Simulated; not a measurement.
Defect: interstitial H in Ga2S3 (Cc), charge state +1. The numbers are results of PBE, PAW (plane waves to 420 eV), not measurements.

Settings: 80 host sites, the relaxed PBE lattice, the Γ point alone, smearing 0.01 eV, spin-restricted, no image-charge correction. No zero-point or tunnelling terms. The charge state is imposed; whether it is stable for some Fermi level was not computed. Sites that were not tried may lie lower.

Barriers: single points on a 2×2×2 k-point mesh shifted by half a step at the bands' geometries.

Relaxed starting cell (atoms counted from 1):

```
CELL_PARAMETERS angstrom
     11.43881     0.00000     0.02021
      0.00000    13.10057     0.00000
     -7.38249     0.00000    12.19048
ATOMIC_POSITIONS crystal
  Ga 0.79463 0.03183 0.18686
  Ga 0.79646 0.03196 0.68839
  Ga 0.78013 0.54333 0.18269
  Ga 0.79655 0.53237 0.68909
  Ga 0.79474 0.46496 0.43881
  Ga 0.79316 0.46795 0.93600
  Ga 0.79672 0.96523 0.43839
  Ga 0.79558 0.96830 0.93771
  Ga 0.95609 0.28916 0.18253
  Ga 0.95650 0.29925 0.68451
  Ga 0.95900 0.80337 0.18304
  Ga 0.95720 0.79923 0.68539
  Ga 0.95758 0.19754 0.43615
  Ga 0.95793 0.19926 0.93353
  Ga 0.95740 0.70029 0.43469
  Ga 0.95690 0.70034 0.93560
  S  0.65840 0.45734 0.24579
  S  0.65827 0.45684 0.74634
  S  0.65977 0.95839 0.24724
  S  0.65955 0.95814 0.74741
  S  0.66107 0.04074 0.49737
  S  0.65832 0.04213 0.99681
  S  0.66107 0.54239 0.49742
  S  0.65505 0.54369 0.99397
  S  0.82865 0.20655 0.24349
  S  0.82949 0.20491 0.74281
  S  0.82932 0.71047 0.24241
  S  0.83032 0.70420 0.74427
  S  0.82893 0.29284 0.49245
  S  0.83057 0.29559 0.99362
  S  0.82999 0.79181 0.49338
  S  0.82952 0.79572 0.99272
  S  0.99593 0.04759 0.01301
  S  0.99747 0.04359 0.51047
  S  0.99388 0.54588 0.01295
  S  0.99636 0.53883 0.49567
  S  0.99059 0.45988 0.24603
  S  0.99662 0.45461 0.75740
  S  0.99676 0.95566 0.26160
  S  0.99661 0.95302 0.76114
  Ga 0.29722 0.28280 0.18662
  Ga 0.29640 0.28345 0.68927
  Ga 0.29767 0.78285 0.18817
  Ga 0.29659 0.78272 0.68883
  Ga 0.29987 0.21594 0.44078
  Ga 0.29622 0.21629 0.93769
  Ga 0.29727 0.71819 0.43859
  Ga 0.29492 0.71684 0.93720
  Ga 0.45610 0.04967 0.18339
  Ga 0.45644 0.04955 0.68417
  Ga 0.45334 0.54993 0.18206
  Ga 0.45551 0.54987 0.68332
  Ga 0.45761 0.44978 0.43358
  Ga 0.45213 0.44976 0.93239
  Ga 0.45768 0.94969 0.43375
  Ga 0.45565 0.94958 0.93368
  S  0.16269 0.20812 0.24887
  S  0.15907 0.20755 0.74651
  S  0.15997 0.70972 0.24750
  S  0.15877 0.70685 0.74618
  S  0.15903 0.29021 0.49646
  S  0.15944 0.29226 0.99629
  S  0.15963 0.79125 0.49744
  S  0.15938 0.79127 0.99736
  S  0.32938 0.45463 0.24213
  S  0.32737 0.45599 0.74112
  S  0.33015 0.95488 0.24244
  S  0.32915 0.95518 0.74235
  S  0.33047 0.04398 0.49258
  S  0.32873 0.04430 0.99221
  S  0.33066 0.54502 0.49151
  S  0.32630 0.54425 0.99125
  S  0.49577 0.29615 0.00874
  S  0.49823 0.29690 0.51141
  S  0.49509 0.79559 0.00957
  S  0.49735 0.79651 0.51115
  S  0.49639 0.20290 0.26111
  S  0.49579 0.20439 0.75842
  S  0.49686 0.70234 0.26085
  S  0.49639 0.70357 0.75923
  H  0.00942 0.44698 0.34891
```
Cell charge +1.

End state 1 differs by these moves (Å; atoms that move under 0.08 Å are left out):

```csv
atom,element,Δx,Δy,Δz
3,Ga,0.15,-0.15,0.12
9,Ga,-0.01,0.11,0.00
13,Ga,-0.19,-0.01,-0.14
24,S,0.04,-0.03,0.09
25,S,-0.02,-0.03,-0.09
27,S,0.02,-0.08,0.02
36,S,-0.10,0.07,0.17
37,S,-0.05,-0.14,0.24
42,Ga,0.02,0.06,0.23
45,Ga,0.14,-0.05,-0.10
54,Ga,0.03,0.04,0.07
61,S,-0.03,-0.19,0.06
78,S,0.08,0.02,-0.05
81,H,0.52,-1.00,1.27
```

### Question
What is the computed forward and backward barriers to end state 1 (PBE, PAW)?

### Answer
forward 0.60 eV, backward 0.060 eV; at the saddle point atom 81 has neighbours S at 1.53, S at 1.86 Å. The saddle point's order was not checked.
